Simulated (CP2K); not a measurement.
Input and output of a self-consistent single point for Na2Se (Fm-3m, 3 atoms in the cell) (CP2K).

Method of the run: LDA (Pade form), GPW, DZVP-MOLOPT-SR-GTH basis, GTH-PADE potentials (GTH_POTENTIALS) (CP2K).

```xyz
3
Lattice="4.7797 0.0000 0.0000 2.3899 4.1394 0.0000 2.3899 1.3798 3.9026" Properties=species:S:1:pos:R:3 pbc="T T T"
Na     2.3899     1.3798     0.9757
Na     7.1696     4.1394     2.9270
Se     0.0000     0.0000     0.0000
```

Reference input (self-consistent single point, DFT PBEsol, GPW, DZVP-MOLOPT-SR-GTH basis, GTH-PBE potentials (GTH_POTENTIALS)): CUTOFF = 950 Ry; REL_CUTOFF = 50 Ry; SMEAR/METHOD = FERMI_DIRAC; ELECTRONIC_TEMPERATURE = 580.23 K; KPOINTS/SCHEME = MONKHORST-PACK 7 7 7; XC_FUNCTIONAL = PBE:PBESOL; Na/BASIS_SET = DZVP-MOLOPT-SR-GTH-q9; Na/POTENTIAL = GTH-PBE-q9; Se/BASIS_SET = DZVP-MOLOPT-SR-GTH-q6; Se/POTENTIAL = GTH-PBE-q6; METHOD = GPW; EPS_DEFAULT = 1e-10. This run's input differs from it in these lines:

```diff
@@ -42,6 +42,3 @@
     &XC
-      &XC_FUNCTIONAL
-        &PBE
-          PARAMETRIZATION PBESOL
-        &END PBE
+      &XC_FUNCTIONAL PADE
       &END XC_FUNCTIONAL
@@ -77,3 +74,3 @@
       BASIS_SET DZVP-MOLOPT-SR-GTH-q9
-      POTENTIAL GTH-PBE-q9
+      POTENTIAL GTH-PADE-q9
     &END KIND
@@ -81,3 +78,3 @@
       BASIS_SET DZVP-MOLOPT-SR-GTH-q6
-      POTENTIAL GTH-PBE-q6
+      POTENTIAL GTH-PADE-q6
     &END KIND
```

Log, with long lists cut:

```
 SCF WAVEFUNCTION OPTIMIZATION

  Step     Update method      Time    Convergence         Total energy    Change
     1 NoMix/Diag. 0.30E+00      -     0.92859212      -105.1118338984 -1.05E+02
     2 Broy./Diag. 0.30E+00      -     0.09702596      -104.4529689914  6.59E-01
     3 Broy./Diag. 0.30E+00      -     0.10061381      -104.8402341247 -3.87E-01
     4 Broy./Diag. 0.30E+00      -     0.00937713      -105.0458307794 -2.06E-01
     5 Broy./Diag. 0.30E+00      -     0.00520467      -105.0636428954 -1.78E-02
     6 Broy./Diag. 0.30E+00      -     0.00108627      -105.0509560503  1.27E-02
     7 Broy./Diag. 0.30E+00      -     0.00012502      -105.0437269516  7.23E-03
     8 Broy./Diag. 0.30E+00      -     0.00009703      -105.0446746068 -9.48E-04
     9 Broy./Diag. 0.30E+00      -     0.00000151      -105.0452422808 -5.68E-04
    10 Broy./Diag. 0.30E+00      -     0.00000135      -105.0452306719  1.16E-05
    11 Broy./Diag. 0.30E+00      -     0.00000002      -105.0452385112 -7.84E-06
  *** SCF run converged in    11 steps ***

  Overlap energy of the core charge distribution:               0.00000000000000
  Self energy of the core charge distribution:               -273.79788613347000
  Core Hamiltonian energy:                                     72.78865406039256
  Hartree energy:                                             112.04755668929121
  Exchange-correlation energy:                                -16.08356312737351
  Electronic entropic energy:                                  -0.00000000001906
  Fermi energy:                                                 0.07754450795086

  Total energy:                                              -105.04523851117879
  Total energy (extrapolated to T->0):                       -105.04523851116926

                     Mulliken Population Analysis

   [... lines left out ...]

 STRESS| Analytical stress tensor [bar]
 STRESS|                        x                   y                   z
 STRESS|      x       -1.03452569662E+04   2.48072608604E-01   1.75414465687E-01
 STRESS|      y        2.48072608604E-01  -1.03459295115E+04   1.42118585699E-01
 STRESS|      z        1.75414465687E-01   1.42118585699E-01  -1.03459396620E+04
 STRESS| 1/3 Trace                                            -1.03457087133E+04
```

The run converged in 11 iterations. Against the reference run the pressure goes from 0.77 to -1.03 GPa and the gap on the mesh goes from 1.966 to 1.844 eV.

The starting cell comes from a database of computed structures (which also holds hypothetical and non-ambient phases and stackings), without a prior relaxation at this level. Values carry the incompleteness of an atom-centred basis.
